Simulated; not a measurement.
Start from Mg3Sb2 (space group P-3m1, No. 164; a = 4.5959 Å, c = 7.2718 Å). Axes: x lies along a and z along c of the hexagonal cell.

Modification: tensile biaxial strain of 1.36 % in the plane normal to [001], as in epitaxy on a mismatched substrate; the out-of-plane cell vector and the atoms relax.

Levels (PAW, earlier PAW set): PBE (420 eV, no SOC); r2SCAN (500 eV, spin-orbit coupling left out); HSE06 (420 eV, no spin-orbit coupling); PBE+SOC (420 eV, spin-orbit coupling included).

One geometry, relaxed with PBE, under each level:

```tsv
level	band gap	pressure
PBE	zero	-0.8 GPa
r2SCAN	___	___
HSE06	___	–
PBE+SOC	zero	-0.8 GPa
```

Give the withheld r2SCAN and HSE06 results.


- r2SCAN, band gap: 0.45 eV
- r2SCAN, pressure: -1.7 GPa
- HSE06, band gap: 0.45 eV

Single points use the geometry relaxed with PBE. Their cutoffs differ, which shifts pressures a little. The hybrid gap comes from the SCF mesh plus the semilocal run's edge points and a few special points and is an upper bound. The spin-orbit shifts are approximate. Spin-orbit coupling, missing from the scalar runs, can matter with Sb. Whether these cells are dynamically stable was not tested. The runs without spin-orbit coupling are not spin-polarised. Gaps under 0.05 eV, about the width of the smearing, are given as zero. A zero or small gap of Mg3Sb2 can be the functional's error rather than a property of the material.
